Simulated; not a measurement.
Consider the following.

Host crystal: rock-salt MgO, with a band gap (PBE, scalar-relativistic without spin-orbit coupling).

End structure of Cu on the 1x1 (100) surface of rock-salt MgO (cut with top plane Mg + O), one in a 2x2 cell, started at the site 'bridge Mg-O (span 2.1 Å)':

```xyz
33
Lattice="6.0155 0.0000 0.0000 0.0000 6.0155 0.0000 0.0000 0.0000 25.5000" Properties=species:S:1:pos:R:3 pbc="T T T"
Mg     1.5039     1.5039     9.5840
Mg     1.5039     4.5116     9.5840
Mg     4.5116     1.5039     9.5840
Mg     4.5116     4.5116     9.5840
O      0.0000     0.0000     9.5346
O      0.0000     3.0078     9.5346
O      3.0078     0.0000     9.5346
O      3.0078     3.0078     9.5346
Mg     0.0000     0.0000    11.6812
Mg     0.0000     3.0078    11.6812
Mg     3.0078     0.0000    11.6812
Mg     3.0078     3.0078    11.6812
O      1.5039     1.5039    11.6908
O      1.5039     4.5116    11.6908
O      4.5116     1.5039    11.6908
O      4.5116     4.5116    11.6908
Mg     1.5038     1.5038    13.7960
Mg     1.5038     4.5119    13.8262
Mg     4.5119     1.5038    13.8262
Mg     4.5118     4.5118    13.8114
O      0.0048     0.0048    13.8140
O      0.0047     3.0033    13.8139
O      3.0033     0.0047    13.8139
O      3.0032     3.0032    13.8139
Mg    -0.0269    -0.0269    15.9441
Mg    -0.0280     3.0358    15.9428
Mg     3.0358    -0.0280    15.9428
Mg     3.0347     3.0347    15.9425
O      1.5055     1.5055    15.9901
O      1.5041     4.5120    15.9357
O      4.5120     1.5041    15.9357
O      4.5119     4.5119    15.9477
Cu     1.4994     1.4994    17.9691
```

Set-up: 33 atoms, 6.4 Å thick at the start under the adsorbate (thin: gaps and levels are the slab's own); mesh 3x3x1; 0.01 eV smearing; dipole correction on; 16 atoms held, the rest relaxed; held to the start's symmetry, so lower structures may exist; spin-polarised, ending with about 1.0 μB a cell; orders that need a larger cell were not tried, no spin-orbit, no U, no dispersion correction. At the end Cu sits on top of an O atom, 1.98 Å away, with four Mg as next neighbours at about 2.96 Å. In PBE it is, or lies within 0.03 eV of, the lowest of the starts that converged.

A negative adsorption energy means that the adsorbate is more stable on the surface than in its reference.

Task: Predict the adsorption energy against an atom of fcc Cu from the program with PBE.

Result: 254 kJ/mol

Task: Estimate the change of the step from the bottom to the top vacuum level, against the clean slab that PBE returns for this input.

Result: 1.58 eV
